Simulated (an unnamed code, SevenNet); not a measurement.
For spinel MgAl2O4, the machine-learned potential SevenNet-l3i5 (trained on PBE and PBE+U data) gives:

```
Item                  Result
-------------------  -------
lattice parameter a  8.171 Å
bulk modulus         182 GPa
```

What does r²SCAN (unnamed code, PAW) give for the same quantities?


- lattice constant a: 8.084 Å (falls by 1.1 %)
- bulk modulus: 201 GPa (increases by 10 %)

For comparison: lattice constant a 8.074 Å (measured, 0 K, fit to 77–300 K taken to 0 K; as tabulated in Grimes and Al-Ajaj (1992), doi:10.1088/0953-8984/4/30/004); bulk modulus 195 GPa (measured, 300 K, copied from a table, unchecked, no zero-point or thermal correction; as tabulated in BurnMan's mineral tables).

Changes are worked out from the printed values.

Unless a cell is named, each level is at its own relaxed cell (SevenNet-l3i5 9.74, r²SCAN 9.43 Å³/atom).

The unnamed code's density-functional and Hartree–Fock values are scalar-relativistic unless marked +SOC, with PAW data made under PBE.
